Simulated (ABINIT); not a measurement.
# Input and output of a self-consistent single point for PbTe (I4mm, 2 atoms in the cell) (ABINIT)

Method of the run: PBE, norm-conserving pseudopotentials (PseudoDojo nc-sr-05 PBE standard) (plane waves; ABINIT).

Input as run:

```
# PbTe, PseudoDojo nc-sr-05 PBE standard
pp_dirpath "./"
pseudos "Te.upf, Pb.upf"
acell 3*1.0 Angstrom
rprim
        -0.0000000000    3.2203100000    3.2203100000
         3.2203100000   -0.0000000000    3.2203100000
         3.2203100000    3.2203100000   -0.0000000000
natom 2
ntypat 2
znucl 52 82
typat 1 2
xcart
         3.2203100000    3.2203100000    3.2703085331
         0.0000000000    0.0000000000    0.0000000000
      Angstrom
ecut 82 Ry
ixc 11
occopt 3
tsmear 0.00183747
nband 21
kptopt 1
ngkpt 3 3 3
nshiftk 1
shiftk 0 0 0
nstep 50
tolvrs 1.0e-11
prtwf 0
prtden 0
```

The program printed (abridged):

```
 Symmetries : space group I4 m m (#107); Bravais tI (body-center tetrag.)

 -outvars: echo values of preprocessed input variables --------
            acell      1.8897261329E+00  1.8897261329E+00  1.8897261329E+00 Bohr
             ecut      4.10000000E+01 Hartree
              ixc          11
         kptrlatt        3    0    0      0    3    0      0    0    3
          kptrlen      2.58186067E+01
            natom           2
            nband          21
            ngfft          50      50      50
             nkpt           6
            nstep          50
             nsym           8
           ntypat           2
           occopt           3
            rprim     -0.0000000000E+00  3.2203100000E+00  3.2203100000E+00
                       3.2203100000E+00 -0.0000000000E+00  3.2203100000E+00
                       3.2203100000E+00  3.2203100000E+00 -0.0000000000E+00
          spgroup         107
           tolvrs      1.00000000E-11
           tsmear      1.83747000E-03 Hartree
            typat      1  2
             xred      5.0776300001E-01  5.0776300001E-01  4.9223699999E-01
                       0.0000000000E+00  0.0000000000E+00  0.0000000000E+00
            znucl       52.00000   82.00000

== DATASET  1 ==================================================================

 Exchange-correlation functional for the present dataset will be:
  GGA: Perdew-Burke-Ernzerhof functional - ixc=11
 Citation for XC functional:
  J.P.Perdew, K.Burke, M.Ernzerhof, PRL 77, 3865 (1996)

 Real(R)+Recip(G) space primitive vectors, cartesian coordinates (Bohr,Bohr^-1):
 R(1)=  0.0000000  6.0855040  6.0855040  G(1)= -0.0821625  0.0821625  0.0821625
 R(2)=  6.0855040  0.0000000  6.0855040  G(2)=  0.0821625 -0.0821625  0.0821625
 R(3)=  6.0855040  6.0855040  0.0000000  G(3)=  0.0821625  0.0821625 -0.0821625
 Unit cell volume ucvol=  4.5073330E+02 bohr^3
 Angles (23,13,12)=  6.00000000E+01  6.00000000E+01  6.00000000E+01 degrees

 getcut: wavevector=  0.0000  0.0000  0.0000  ngfft=  50  50  50
         ecut(hartree)=     41.000   => boxcut(ratio)=   2.01639

12 -101130 3 -1 1294                          pspcod,pspxc,lmax,lloc,mmax
     nproj     3     2     2     2

12 -101130 3 -1 1692                          pspcod,pspxc,lmax,lloc,mmax
     nproj     3     2     2     1

   2.20264750E+03                                ecore*ucvol(ha*bohr**3)

_setup2: Arith. and geom. avg. npw (full set) are    5648.481    5648.477

--- !BeginCycle
solver: {iscf: 7, nstep: 50, nline: 4, wfoptalg: 0, }
tolerances: {tolvrs: 1.00E-11, }
...

     iter   Etot(hartree)      deltaE(h)  residm     vres2
 ETOT  1  -174.11794495550    -1.741E+02 6.077E-01 8.693E+01
 ETOT  2  -174.69893012280    -5.810E-01 3.611E-02 2.006E+01
 ETOT  3  -174.70117319742    -2.243E-03 7.439E-03 1.425E+00
 ETOT  4  -174.70127773778    -1.045E-04 3.119E-03 9.614E-02
 ETOT  5  -174.70128517490    -7.437E-06 9.173E-04 2.136E-02
 ETOT  6  -174.70128848510    -3.310E-06 5.078E-04 8.659E-04
 ETOT  7  -174.70128854709    -6.199E-08 2.707E-04 2.156E-05
 ETOT  8  -174.70128854974    -2.643E-09 1.700E-04 4.679E-06
 ETOT  9  -174.70128855049    -7.579E-10 9.048E-05 1.425E-07
 ETOT 10  -174.70128855051    -1.455E-11 5.423E-05 3.898E-09
 ETOT 11  -174.70128855052    -6.338E-12 2.908E-05 3.333E-10
 ETOT 12  -174.70128855051     3.467E-12 1.699E-05 8.949E-12

 At SCF step   12       vres2   =  8.95E-12 < tolvrs=  1.00E-11 =>converged.

 Cartesian components of stress tensor (hartree/bohr^3)
  sigma(1 1)= -8.30824332E-05  sigma(3 2)=  0.00000000E+00
  sigma(2 2)= -8.30824332E-05  sigma(3 1)=  0.00000000E+00
  sigma(3 3)= -8.73282785E-05  sigma(2 1)=  0.00000000E+00

 ----iterations are completed or convergence reached----

 reduced coordinates (array xred) for    2 atoms
       0.507763000006      0.507763000006      0.492236999994
       0.000000000000      0.000000000000      0.000000000000
 cartesian forces (eV/Angstrom) at end:
    1      0.00000000000000    -0.00000000000000    -0.00418186619790
    2     -0.00000000000000     0.00000000000000     0.00418186619790
 frms,max,avg= 2.4144016E-03 4.1818662E-03   0.000E+00  0.000E+00 -5.389E-06 e/A
 length scales=  1.889726132886  1.889726132886  1.889726132886 bohr
              =  1.000000000000  1.000000000000  1.000000000000 angstroms
 Fermi (or HOMO) energy (hartree) =   0.19484   Average Vxc (hartree)=  -0.35971
 Eigenvalues (hartree) for nkpt=   6  k points:
 kpt#   1, nband= 21, wtk=  0.03704, kpt=  0.0000  0.0000  0.0000 (reduced coord)
  -1.15683   -1.15681   -1.15671   -1.15671   -1.15670   -0.43908   -0.43907   -0.43882
  -0.43882   -0.43882   -0.26979   -0.02957    0.12403    0.12425    0.12425    0.32499
   0.32499    0.32566    0.38851    0.38896    0.38896
      occupation numbers for kpt#   1
   2.00000    2.00000    2.00000    2.00000    2.00000    2.00000    2.00000    2.00000
   2.00000    2.00000    2.00000    2.00000    2.00000    2.00000    2.00000    0.00000
   0.00000    0.00000    0.00000    0.00000    0.00000
 prteigrs : prtvol=0 or 1, do not print more k-points.

--- !EnergyTerms
comment             : Components of total free energy in Hartree
kinetic             :  9.14878442135802E+01
hartree             :  4.07029096011212E+01
xc                  : -4.40883266396906E+01
Ewald energy        : -1.05181577835103E+02
psp_core            :  4.88680890857195E+00
local_psp           : -1.22802455791469E+02
non_local_psp       : -3.97064910071031E+01
internal            : -1.74701288550092E+02
'-kT*entropy'       : -4.19610015070418E-10
total_energy        : -1.74701288550512E+02
total_energy_eV     : -4.75386382358460E+03
band_energy         : -1.60141108800872E+01
...

-Cartesian components of stress tensor (GPa)         [Pressure=  2.4860E+00 GPa]
- sigma(1 1)= -2.44436916E+00  sigma(3 2)=  0.00000000E+00
- sigma(2 2)= -2.44436916E+00  sigma(3 1)=  0.00000000E+00
- sigma(3 3)= -2.56928622E+00  sigma(2 1)=  0.00000000E+00

 Calculation completed.
```

The run converged in 12 iterations.

The starting cell has typed, rounded lattice constants, without a prior relaxation at this level. Its lattice was rescaled by up to half a per cent. The crystal is rock-salt PbTe with the Te atom moved a little off its site on purpose, which lowers the symmetry to I4mm. The Γ-centred 3×3×3 mesh is coarse and misses the L point, where PbTe has its band edges, and spin–orbit coupling is left out. The small force on the moved atom shouldn't be taken as converged, nor the Fermi energy as a band edge.
